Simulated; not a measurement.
Consider the energy of one form of MgF2 over another. The value is E(A) − E(B), in meV per atom.

A: MgF2 (Pa-3), 12 atoms in the cell, strained: lattice held at the given values; this is a structure built by hand that this text hasn't matched to a measured one, k-point mesh 6×6×6 on the run's own vectors.
```
MgF2
1.0
    4.93000     0.00000     0.00000
    0.00000     4.93000     0.00000
    0.00000     0.00000     4.93000
Mg F
4 8
Direct
  0.00000   0.00000   0.00000
  0.50000   0.00000   0.50000
  0.00000   0.50000   0.50000
  0.50000   0.50000   0.00000
  0.34162   0.34162   0.34162
  0.15838   0.65838   0.84162
  0.65838   0.84162   0.15838
  0.84162   0.15838   0.65838
  0.65838   0.65838   0.65838
  0.84162   0.34162   0.15838
  0.34162   0.15838   0.84162
  0.15838   0.84162   0.34162
```

B: MgF2 (rutile, P4₂/mnm), 6 atoms in the cell, k-point mesh 12×8×8 on the run's own vectors.
```
MgF2
1.0
    0.00000     0.00000     3.09298
    4.69757     0.00000     0.00000
    0.00000     4.69757     0.00000
Mg F
2 4
Direct
  0.50000   0.50000   0.50000
  0.00000   0.00000   0.00000
  0.00000   0.69644   0.69644
  0.00000   0.30356   0.30356
  0.50000   0.80356   0.19644
  0.50000   0.19644   0.80356
```

All numbers come from an electronic-structure code, plane waves with PAW, the program's default PAW set, cutoff 420 eV, 500 eV for r2SCAN. The structures are at rest with PBE, within the held lattices; other levels are single points on them. HSE06 runs on coarser k-point meshes, mended by the PBE difference between the two meshes. Neutral cells; Fermi-Dirac smearing of at most 0.05 eV in the solids, energies taken to zero width. The lattices are those relaxed with PBE or held as stated, so at other levels the solids can be strained, which adds to the spread. A dispersion term (D3(BJ), or D4 for r2SCAN) was computed beside these levels and is taken off wherever the name lacks it. The PAW files were made for PBE and serve at the other functionals too. Space groups of crystals are read within 0.01 Å. Nuclei at rest; no vibrational terms. The structures are the rest points that the relaxations reached, not proven lowest.

What is the computed value (HSE06)?

65 meV/atom for A less B, so MgF2 (rutile, P4₂/mnm) (B) lies lower.

How does the value move with the functional?


| Level | value (meV/atom) | less HSE06 |
|---|---|---|
| PBE | 76 | 11 |
| r2SCAN | 49 | -16 |

The levels shown span 27 meV/atom, from r2SCAN (49) to PBE (76).
